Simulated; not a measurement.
**A self-consistent single point of a (100) slab of Ti (cut from a parent of space group no. 194; 8 atoms in the cell) with the unnamed code**

Method: PBE (plane waves, PAW; the unnamed code).

This input was run:

Unnamed-code input:
```yaml
# Ti
crystal:
  lattice:
    - [2.946366, 0.000000, 0.000000]
    - [0.000000, 9.479950, 0.000000]
    - [0.000000, 0.000000, 14.239600]
  atoms:
    - { symbol: Ti, position: [0.750000, 0.000000, 0.410679] }
    - { symbol: Ti, position: [0.750000, 0.500000, 0.410679] }
    - { symbol: Ti, position: [0.250000, 0.250000, 0.470224] }
    - { symbol: Ti, position: [0.250000, 0.750000, 0.351133] }
    - { symbol: Ti, position: [0.250000, 0.000000, 0.589314] }
    - { symbol: Ti, position: [0.250000, 0.500000, 0.589314] }
    - { symbol: Ti, position: [0.750000, 0.250000, 0.648867] }
    - { symbol: Ti, position: [0.750000, 0.750000, 0.529769] }
kpoints:
  mp_grid:
    grid: [7, 3, 1]
hamiltonian:
  xc: pbe
  pseudopotentials:
    kind: paw
scf:
  occupations:
    method: methfessel_paxton
    width: 0.05
output:
  forces: true
  eigenvalues: true
  stress: true
```

Output (repeated stretches shortened):

```
WARN the atoms were moved onto the symmetric positions of the space group found under crystal.symmetry.tolerance 1.0e-5 (fractional …
WARN basis.ecutwfc = 420 eV, the default
WARN dft: RAYON_NUM_THREADS=1 ignored (pool sized by the plan → 1); use --threads N
Pseudopotentials: kind: paw
Pseudopotential: Ti, paw, valence charge 12
Crystal: 8 atoms, lattice volume = 397.732 Å³
Basis set: ecut = 420 eV, 7741 PW (Γ), exchange–correlation on 40×128×192 points (8 copies of the dense FFT grid, shifted against one another)
Bands: 58, of which v1, the nominal top of the filled ones, is band 48 counted from 1 (47 counted from 0)
Symmetry: 8 space group operations
Space group: Pmmn (ITA 59), of the structure as read, at distance tolerance 7.4e-5 Å
k-points: 8 of 21
Initial density: superposition of atomic densities (neutral atoms: chi_scale 0, normalization atom), corrected by the library's trained network
Initial wavefunctions: pseudopotential atomic-orbital guess
Eigensolver: davidson
Functional: x = pbe(κ = 0.804, μ = 0.2195149727645171), c = pbe(β = 0.06672455060314922)
SCF iter   1: F=—  HF=-19989.762388 eV  |F-HF|=—  |Δ(HF+E_count)|=         —  Δρ=7.37e-3  dr2=5.27e-1  ethr=1.77e-3  ⟨swp⟩=10.2  Hψ=2261  notcnv=0
all-band conjugate gradients solve this SCF's bands
preconditioner: auto → LDOS
SCF iter   2: F=—  HF=-19989.740068 eV  |F-HF|=—  |Δ(HF+E_count)|=   2.23e-2  S|Δr|=    0.00e0  Δρ=4.20e-3  dr2=1.70e-1  ethr=5.49e-4  ⟨swp⟩=3.0  Hψ=764  notcnv=0  defer=21
SCF iter   3: F=—  HF=-19989.726322 eV  |F-HF|=—  |Δ(HF+E_count)|=   1.37e-2  S|Δr|=    0.00e0  Δρ=1.62e-3  dr2=3.68e-2  ethr=1.77e-4  ⟨swp⟩=2.4  Hψ=633  notcnv=0  defer=21
SCF iter   4: F=—  HF=-19989.725165 eV  |F-HF|=—  |Δ(HF+E_count)|=   1.16e-3  S|Δr|=    0.00e0  Δρ=7.21e-4  dr2=5.20e-3  ethr=3.83e-5  ⟨swp⟩=1.9  Hψ=499  notcnv=0  defer=21
SCF iter   5: F=—  HF=-19989.725066 eV  |F-HF|=—  |Δ(HF+E_count)|=   9.97e-5  S|Δr|=    0.00e0  Δρ=1.74e-4  dr2=2.04e-4  ethr=5.42e-6  ⟨swp⟩=2.0  Hψ=546  notcnv=0  defer=21
SCF iter   6: F=—  HF=-19989.725100 eV  |F-HF|=—  |Δ(HF+E_count)|=   3.44e-5  S|Δr|=    0.00e0  Δρ=8.54e-5  dr2=5.37e-5  ethr=2.12e-7  ⟨swp⟩=2.0  Hψ=572  notcnv=0  defer=21
SCF iter   7: F=—  HF=-19989.725526 eV  |F-HF|=—  |Δ(HF+E_count)|=   4.26e-4  S|Δr|=    0.00e0  Δρ=1.89e-5  dr2=2.45e-6  ethr=5.60e-8  ⟨swp⟩=2.0  Hψ=527  notcnv=0  defer=21
SCF iter   8: F=—  HF=-19989.725527 eV  |F-HF|=—  |Δ(HF+E_count)|=   1.23e-6  S|Δr|=    0.00e0  Δρ=1.04e-5  dr2=1.16e-6  ethr=2.55e-9  ⟨swp⟩=3.2  Hψ=799  notcnv=0  defer=21
SCF iter   9: F=-19989.725527 eV  HF=-19989.725527 eV  |F-HF|=4.67e-8  |Δ(HF+E_count)|=   4.85e-8  S|Δr|=    0.00e0  Δρ=3.12e-6  dr2=8.17e-8  ethr=1.04e-10  ⟨swp⟩=14.2  Hψ=2019  notcnv=0
SCF 1 converged in 9 iterations: F = -19989.725527 eV  dr2 = 8.17e-8
SCF converged after 9 iterations
Stability not checked (fill_not_monotonic)
Free energy (F): -19989.725527 eV
Harris-Foulkes:  -19989.725527 eV  (|F-HF|=4.67e-8)
Internal energy: -19989.724847 eV  (E = F + TS)
E sigma→0 (E₀):  -19989.725357 eV
Entropy (-TS):   -0.000681 eV (-0.085 meV/atom)
Fermi energy:    2.236105 eV
--- Per-component energies (eV) ---
  E_band       = -2331.618066
  E_kinetic    = 2160.169064
  E_local      = -37235.489834  (includes V_loc(G=0)·N_el)
  E_nonlocal   = 71.473045
  E_hartree    = 17499.888129
  E_xc         = -767.646197
  E_vxc        = -959.064576  (∫ρ·V_xc dr)
  E_paw        = -8381.534183  (= ΣΔE_a)
  E_vpaw       = -1368.440499  (= ΣTr[D̂ρ^β])
  E_aug_tail   = 0.000926  (compensation charges beyond the density's cutoff)
  E_ewald      = 6663.414203
  E_smearing   = -0.000681  (= −TS)
  E_closure    = -0.000000  (closes the sum)
  Σ components = -19989.725527   (vs F -19989.725527, Δ=0.00e0)
--- Forces (eV/Å), atoms counted from 1 ---
  atom   1  Ti    -0.00000000    -0.36921837     0.73894880
  atom   2  Ti     0.00000000     0.36921837     0.73894880
  atom   3  Ti     0.00000000    -0.00000000     0.94699996
  atom   4  Ti     0.00000000     0.00000000     0.71945765
  atom   5  Ti     0.00000000     0.36921837    -0.73894880
  atom   6  Ti    -0.00000000    -0.36921837    -0.73894880
  atom   7  Ti    -0.00000000    -0.00000000    -0.71945765
  atom   8  Ti    -0.00000000     0.00000000    -0.94699996
  max |Σ_I F_I| component: 7.77e-16 eV/Å
--- Stress (GPa, compression-positive) ---
       -2.682651       0.000000       0.000000
        0.000000      -3.511869      -0.000000
        0.000000      -0.000000      -3.068442
  P = ⅓ Tr σ = -3.0877 GPa (-30.877 kbar)
  The stress holds the Pulay correction. Without it, at fixed plane waves, as pw.x and ABINIT print it: P = -3.0921 GPa
--- Band table (eV; the first three rows and the last of 8) ---
  k-point 0: bands = ["-54.7924", "-54.7816", "-54.7410", "-54.7281", "-54.7063", "-54.6985", "-54.5345", "-54.5285", "-31.2686", "-31.2533", "-31.2169", "-31.1919", "-31.1342", "-31.0990", "-30.9969", "-30.9836", "-30.9675", "-30.9099", "-30.8667", [...]
  k-point 1: bands = ["-54.7897", "-54.7843", "-54.7388", "-54.7327", "-54.7030", "-54.6994", "-54.5331", "-54.5301", "-31.2662", "-31.2585", "-31.1895", "-31.1768", "-31.1428", "-31.1230", "-31.0300", "-31.0259", "-30.9312", "-30.9175", "-30.8372", [...]
  k-point 2: bands = ["-54.7823", "-54.7736", "-54.7329", "-54.7227", "-54.7016", "-54.6946", "-54.5288", "-54.5231", "-31.2544", "-31.2453", "-31.1888", "-31.1699", "-31.1214", "-31.0889", "-31.0126", "-31.0054", "-30.9942", "-30.9317", "-30.8916", [...]
  k-point 7: bands = ["-54.7396", "-54.7395", "-54.6958", "-54.6953", "-54.6871", "-54.6870", "-54.5036", "-54.5027", "-31.2264", "-31.2200", "-31.1750", "-31.1699", "-31.1555", "-31.1425", "-31.1203", "-31.1144", "-31.0434", "-31.0374", "-30.9984", [...]
```

The run converged in 9 iterations.

The starting cell was generated: these elements placed on a structure prototype, without a prior relaxation; it need not be a known phase or ordering of this composition. The slab is cut from that crystal, and its faces are unrelaxed. Its lattice was rescaled in the plane by a random factor within 2.5 % of one. Spin polarisation is off.
